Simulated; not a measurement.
Results of B3LYP (VWN-RPA form) (plane waves, PAW) for fluorite HgF2.

Settings: plane-wave cutoff 460 eV, 8×8×8 k mesh, Fermi–Dirac smearing 0.01 eV, scalar-relativistic PAW data made under PBE.

Cell (relaxed at this level):

```
HgF2
1.0
    0.00000     2.81000     2.81000
    2.81000     0.00000     2.81000
    2.81000     2.81000     0.00000
Hg F
1 2
Direct
  0.00000   0.00000   0.00000
  0.25000   0.25000   0.25000
  0.75000   0.75000   0.75000
```

### Question
Estimate the bulk modulus, band gap and pressure derivative B′ of the bulk modulus that the calculation returns.

### Answer

bulk modulus: 94.2 GPa
band gap: 3.06 eV (on the SCF k mesh)
pressure derivative B′ of the bulk modulus: 5.0

Spin–orbit coupling is not included.

Computed values are for the static lattice.
